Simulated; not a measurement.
# Cubic perovskite CsCaF3: properties by level of theory

| level (code) | lattice constant a (Å) | cohesive energy (eV/atom) |
|---|---|---|
| PBE | 4.580 | 4.68 |
| revPBE | 4.660 | 4.42 |
| PBE-D3(BJ) | 4.543 | 4.82 |
| PBE-D4 | 4.557 | 4.77 |
| rVV10 | 4.528 | 4.87 |
| HSE06 | 4.546 | 4.55 |

Caveats: the relaxation could not lower the start's symmetry, so the cell can be a saddle point above a distorted one (PBE, revPBE, PBE-D3(BJ), PBE-D4, rVV10, HSE06). The program's density-functional and Hartree–Fock values are scalar-relativistic unless marked +SOC, with PAW data made under PBE.

Free atoms are spin-polarised, in the lowest state found; at levels without +SOC their spin–orbit coupling is left out.

The program is a code for electronic structure.
